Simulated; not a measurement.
Starting geometry of a relaxation of a model of amorphous silicon oxynitride (Si45O18N48), as a machine-learned potential (CHGNet) and a short ab initio anneal left it, thermal displacements included (the thermostat lags, so the frame can be far hotter than the set 300 K). It is a model cell: composition and starting density were chosen by hand, and all elements were melted together.

```
CELL_PARAMETERS angstrom
     11.10891     0.00000     0.00000
      0.00000    11.10891     0.00000
      0.00000     0.00000    11.10891
ATOMIC_POSITIONS crystal
  Si 0.06370 0.10724 0.13529
  Si 0.60209 0.49629 0.54588
  Si 0.45098 0.93151 0.43043
  Si 0.31573 0.68816 0.10001
  Si 0.26813 0.02397 0.79654
  Si 0.58726 0.85370 0.20470
  Si 0.77557 0.47462 0.66414
  Si 0.29919 0.80053 0.61640
  Si 0.91849 0.85088 0.64239
  Si 0.58923 0.11963 0.30538
  Si 0.26651 0.95768 0.17846
  Si 0.08058 0.65953 0.50942
  Si 0.71179 0.28395 0.09774
  Si 0.79606 0.25691 0.59911
  Si 0.20644 0.27740 0.93689
  Si 0.73461 0.91808 0.01501
  Si 0.42277 0.68744 0.86363
  Si 0.98353 0.31981 0.27452
  Si 0.90807 0.71580 0.92135
  Si 0.13853 0.68977 0.23484
  Si 0.99389 0.35874 0.53291
  Si 0.22857 0.43292 0.15959
  Si 0.19715 0.30335 0.71789
  Si 0.79415 0.45871 0.94646
  Si 0.45915 0.38155 0.34336
  Si 0.50695 0.60419 0.21446
  Si 0.09261 0.87320 0.01744
  Si 0.22023 0.55485 0.73805
  Si 0.43954 0.92726 0.99137
  Si 0.31383 0.76926 0.36673
  Si 0.83509 0.07480 0.24833
  Si 0.41474 0.41059 0.60776
  Si 0.56693 0.49078 0.82168
  Si 0.19099 0.04488 0.38098
  Si 0.72591 0.99047 0.70316
  Si 0.41574 0.16676 0.50618
  Si 0.66780 0.73271 0.71676
  Si 0.84408 0.02900 0.45234
  Si 0.39605 0.46713 0.98434
  Si 0.91687 0.55689 0.33231
  Si 0.79973 0.15175 0.86192
  Si 0.03476 0.10918 0.57990
  Si 0.05593 0.07409 0.91766
  Si 0.72920 0.50286 0.24625
  Si 0.47727 0.94847 0.70397
  O  0.82181 0.79793 0.00300
  O  0.01732 0.98707 0.67967
  O  0.51791 0.39893 0.92322
  O  0.61693 0.70491 0.22500
  O  0.94460 0.12715 0.86215
  O  0.00066 0.66167 0.26937
  O  0.99514 0.76692 0.55249
  O  0.31895 0.39904 0.28781
  O  0.05560 0.74180 0.95656
  O  0.44611 0.26431 0.60600
  O  0.89152 0.57000 0.94988
  O  0.27834 0.15487 0.46644
  O  0.27487 0.94705 0.65045
  O  0.38136 0.78455 0.74254
  O  0.78942 0.96045 0.15429
  O  0.08594 0.38080 0.18605
  O  0.77875 0.62625 0.32172
  O  0.03552 0.31973 0.40471
  N  0.22182 0.57987 0.14910
  N  0.00813 0.98791 0.04480
  N  0.53903 0.95099 0.31518
  N  0.88534 0.15491 0.53329
  N  0.47603 0.46949 0.46847
  N  0.29446 0.92536 0.35403
  N  0.25117 0.18392 0.81738
  N  0.36530 0.78537 0.98285
  N  0.06387 0.03544 0.44924
  N  0.00073 0.52936 0.47849
  N  0.57374 0.47525 0.27678
  N  0.46643 0.01924 0.56110
  N  0.37444 0.00781 0.10143
  N  0.89981 0.36423 0.66372
  N  0.57754 0.65545 0.82482
  N  0.28135 0.43355 0.65751
  N  0.53055 0.46930 0.68222
  N  0.79375 0.28048 0.96003
  N  0.17644 0.09023 0.22894
  N  0.17574 0.81483 0.15440
  N  0.74301 0.15066 0.71225
  N  0.43284 0.57997 0.08597
  N  0.84056 0.79026 0.75324
  N  0.70189 0.38094 0.54851
  N  0.41131 0.78780 0.49556
  N  0.10980 0.50222 0.83917
  N  0.72308 0.47038 0.80791
  N  0.66469 0.17617 0.18060
  N  0.39646 0.72048 0.24642
  N  0.61123 0.88176 0.72764
  N  0.72629 0.44557 0.09538
  N  0.70811 0.61026 0.59664
  N  0.96026 0.17049 0.24047
  N  0.29858 0.35783 0.03868
  N  0.20765 0.67016 0.63586
  N  0.17646 0.69005 0.39854
  N  0.42805 0.98813 0.84469
  N  0.81517 0.93444 0.57698
  N  0.85817 0.42089 0.29096
  N  0.16204 0.96566 0.89428
  N  0.10580 0.19516 0.01412
  N  0.72927 0.01876 0.89604
  N  0.49389 0.22696 0.37445
  N  0.08833 0.25674 0.61553
  N  0.13917 0.37640 0.83993
  N  0.58792 0.87454 0.04121
  N  0.33333 0.55433 0.86639
  N  0.72270 0.07269 0.36106
```

Method: PBE, scalar-relativistic without spin-orbit coupling (plane waves to 420 eV, PAW). Sampling: the zone centre alone; Fermi-Dirac width 0.02 eV; no spin polarisation. The cell may change its volume and shape.

Bonds are counted up to Si-Si 2.60 Å, Si-O 1.98 Å, Si-N 2.12 Å, O-O 1.58 Å, O-N 1.64 Å, N-N 1.70 Å. Two cations that share two anions don't count as bonded, nor two that share one unless they lie closer than Si-Si 2.38 Å.

What does the relaxation do?

The energy falls by 186 meV/atom in 24 steps, and the largest force component goes from 4.54 to 0.013 eV/Å. The calculation finished and met its thresholds. The volume changes by -1.9 %, to 1345.3 Å³ (the energy change holds a step of up to some meV/atom where a fresh plane-wave basis is taken at the new cell). Stress components of up to 0.0 GPa stay. Mean coordination at one set of cut-offs (metal atoms count anions alone where O, N, F or Cl are present): Si 3.89 to 4.00, O 2.00 to 2.06, N 2.90 to 2.98. A later run seeded with moments lost them.

Which 12 atoms move most, and how (Å, apart from the cell's own change and a common shift)?


| atom | dx | dy | dz |
|---|---|---|---|
| Si6 | -0.60 | 0.42 | -0.26 |
| N91 | -0.67 | 0.19 | -0.23 |
| O49 | -0.29 | 0.42 | -0.29 |
| N105 | 0.53 | -0.18 | -0.12 |
| N109 | 0.04 | 0.54 | -0.06 |
| N76 | 0.29 | -0.42 | 0.18 |
| N89 | -0.19 | 0.15 | -0.43 |
| N72 | 0.28 | -0.19 | 0.26 |
| N86 | -0.01 | -0.39 | 0.17 |
| O55 | -0.34 | -0.20 | 0.14 |
| O59 | 0.38 | 0.03 | -0.18 |
| N111 | 0.12 | 0.40 | -0.03 |
